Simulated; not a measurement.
Element substitutions in Co3Mo

Take Co$_{3}$Mo (space group P6_3/mmc, No. 194; a = 5.039 Å, c = 4.030 Å; weakly magnetic (sensitive to the mesh)) as the base.

Each row replaces one element on all its sites; cell and atoms are relaxed.

Method: PBEsol/PAW, no SOC.

```csv
case,shortest interatomic distance,density
base,4.622 bohr,10.22 g/cm³
Co → As,4.931 bohr,7.69 g/cm³
Co → Rh,5.043 bohr,12.18 g/cm³
Mo → S,4.487 bohr,8.23 g/cm³
```

The magnetic state is the one reached from the starting moments; the real material's order can differ, and small cells can't hold many antiferromagnetic ones. No phonon test of stability was made. As relaxed here, MoAs3 is a hypothetical phase, not in the database extracts checked. For Co3S in this form, whether it has been made was not checked. Seeded moments were not kept for the base and Mo → S. Spin-polarised in the final run: base and Co3S; the other runs are not. MoAs3 has a high density of states at the Fermi level and may be magnetic at this level.
